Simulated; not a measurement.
**Effective masses and thermopower of SiC (I-4m2)**

```xyz
2
Lattice="0.0000 2.1880 2.1431 2.1880 0.0000 2.1431 2.1880 2.1880 0.0000" Properties=species:S:1:pos:R:3 pbc="T T T"
Si     0.0000     0.0000     0.0000
C      1.0940     1.0940     1.0716
```

These are PBE with spin-orbit coupling, rigid bands (plane waves, PAW) values and carry that method's errors. Condition of this run: uniaxial stress along [001] of 5 GPa (compression positive) (the target of the relaxation). Geometry: cell and atoms relaxed with PBEsol, then loaded as said.

The band gap is 1.14 eV and the electron conductivity mass (300 K, dilute) is 0.24 (x), 0.24 (y), 0.65 (z) mₑ. The hole conductivity mass (300 K, dilute) is 0.75 (x), 0.75 (y), 0.71 (z) mₑ and the effective density of states N_c (300 K) is 4.9e18 cm⁻³. The effective density of states N_v (300 K) comes out as 2.2e19 cm⁻³, the density-of-states mass, electrons is 0.34 mₑ and the density-of-states mass, holes is 0.92 mₑ. The Seebeck coefficient, n-type 1e19 cm⁻³, 300 K is -168 μV/K and the best n-type power factor at 300 K for τ = 10 fs (best axis; densities from 1e16 to 1e21 cm⁻³ tried, whether or not they can be reached) comes out as 6.0 μW/(cm·K²) at 3e20 cm⁻³. The Seebeck coefficient, p-type 1e19 cm⁻³, 300 K comes out as 367 μV/K.

Rigid bands; masses and Seebeck coefficients take one relaxation time τ for all states and one kind of carrier; polarons and phonon drag are left out. Geometry: cell and atoms relaxed with PBEsol.
